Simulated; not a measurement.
Take PbI₂ in the CdI2 type structure (space group P-3m1, No. 164; a = 4.560 Å, c = 7.056 Å) as the base. Axes: x lies along a and z along c of the hexagonal cell.

Computed with r2SCAN+rVV10, PAW, 500 eV (scalar-relativistic without spin-orbit coupling), earlier PAW set.

Strains are applied to the cell and any free atomic positions relax; under biaxial strain the out-of-plane vector relaxes too.

One change was made to it. Results:

```json
[
 {"quantity": "band gap", "base": "2.59 eV", "after": "2.71 eV"},
 {"quantity": "electron mass", "base": "1.3 mₑ along k, 0.24 mₑ across (at A)", "after": "0.87 mₑ along k, 0.23 mₑ across (at A)"}
]
```

Q: Which of these changes matches the shifts?
(A) biaxial strain −0.34 %, plane normal [001], relaxed out of plane
(B) isotropic strain −5.83 %
(C) isotropic strain −0.68 %
(D) biaxial strain −4.70 %, plane normal [001], relaxed out of plane

A: D, biaxial strain −4.70 %, plane normal [001], relaxed out of plane. For comparison, the band gap in the other runs: isotropic strain −0.68 % gives 2.55 eV; biaxial strain −0.34 %, plane normal [001], relaxed out of plane gives 2.59 eV; isotropic strain −5.83 % gives 2.24 eV.

With I and Pb present, leaving out spin-orbit coupling can change the band edges. Effective masses come from finite differences of ±0.01 Å⁻¹. Along k means along the line from Γ to the band edge. No phonon test of stability was made.
